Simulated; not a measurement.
A 97-atom cell of C interstitial started as a split pair with N in wurtzite AlN, charge 0, off equilibrium (a step of a relaxation). Level of theory: PBE, PAW (plane waves to 420 eV). 2×2×2 shifted k-points, spin-polarised from a moment of 2 μB. The relaxation began from host sites, with small random moves. Other starts of this defect can end lower.

```
97
Lattice="9.391 0.000 0.000 0.000 10.844 0.000 0.000 0.000 10.036" Properties=species:S:1:pos:R:3 pbc="T T T"
Al     0.007     1.863     4.914
Al     0.029     4.023     2.708
Al     1.644     0.801     2.507
Al     1.605     4.570     5.076
N      0.004     3.756     4.571
N      1.585     0.889     4.415
N      1.619     4.637     1.911
Al    -0.009     1.698     9.775
Al     0.004     3.613     7.502
Al     1.581     0.891     7.434
Al     1.562     4.508    10.038
N      0.001     1.809     6.874
N      0.006     3.572     9.435
N      1.619     0.857     9.318
N      1.588     4.531     6.971
Al     0.000     7.244     5.012
Al     0.003     9.036     2.479
Al     1.603     6.401     2.503
Al     1.570     9.930     4.993
N      0.002     7.228     1.908
N      0.003     9.042     4.391
N      1.578     6.357     4.422
N      1.631     9.842     1.893
Al     0.003     7.230    10.031
Al     0.001     9.033     7.504
Al     1.570     6.338     7.538
Al     1.581     9.921    10.005
N      0.001     7.222     6.925
N     -0.002     9.032     9.420
N      1.563     6.321     9.444
N      1.567     9.917     6.894
Al     3.135     1.811     4.996
Al     3.110     3.604     2.497
Al     4.692     0.903     2.474
Al     4.697     4.511     5.010
N      3.130     1.792     1.882
N      3.119     3.620     4.414
N      4.699     0.911     4.388
N      4.702     4.479     1.916
Al     3.125     1.787     9.997
Al     3.141     3.610     7.535
Al     4.698     0.905     7.506
Al     4.697     4.498    10.041
N      3.146     1.819     6.897
N      3.129     3.602     9.448
N      4.697     0.893     9.416
N      4.699     4.510     6.926
Al     3.148     7.239     5.019
Al     3.172     9.005     2.498
Al     4.695     6.282     2.504
Al     4.698     9.953     5.000
N      3.178     7.223     1.894
N      3.149     9.037     4.410
N      4.697     6.315     4.419
N      4.699     9.941     1.887
Al     3.140     7.219    10.020
Al     3.137     9.034     7.505
Al     4.697     6.315     7.521
Al     4.695     9.927    10.003
N      3.138     7.225     6.928
N      3.141     9.018     9.412
N      4.696     6.298     9.431
N      4.697     9.948     6.909
Al     6.261     1.814     4.991
Al     6.286     3.605     2.502
Al     7.709     0.753     2.495
Al     7.795     4.569     5.075
N      6.259     1.797     1.885
N      6.275     3.624     4.417
N      7.817     0.900     4.393
N      7.807     4.590     1.920
Al     6.268     1.785     9.995
Al     6.255     3.609     7.534
Al     7.811     0.889     7.428
Al     7.842     4.502    10.038
N      6.248     1.819     6.891
N      6.266     3.603     9.445
N      7.760     0.848     9.311
N      7.809     4.529     6.972
Al     6.250     7.237     5.015
Al     6.218     8.987     2.496
Al     7.802     6.378     2.500
Al     7.830     9.936     4.985
N      6.224     7.204     1.893
N      6.249     9.037     4.407
N      7.818     6.353     4.418
N      7.758     9.814     1.875
Al     6.252     7.213    10.019
Al     6.256     9.032     7.497
Al     7.824     6.336     7.539
Al     7.803     9.908     9.989
N      6.257     7.223     6.925
N      6.243     9.008     9.405
N      7.832     6.320     9.447
N      7.826     9.915     6.886
N      0.163     2.269     2.404
C     -0.037     1.248     1.627
```

Problem. Which atoms (counted from 1) feel the largest forces, and how much energy is released by the end of this relaxation?

Solution. 
```csv
atom,Fx,Fy,Fz,size (eV/Å)
N96,0.31,0.57,0.86,1.08
C97,-0.43,0.06,-0.77,0.88
Al3,0.73,-0.13,0.42,0.85
Al66,-0.57,-0.21,0.23,0.65
Al2,-0.03,-0.45,-0.41,0.61
```
Relaxation lowers the energy by 0.31 eV.
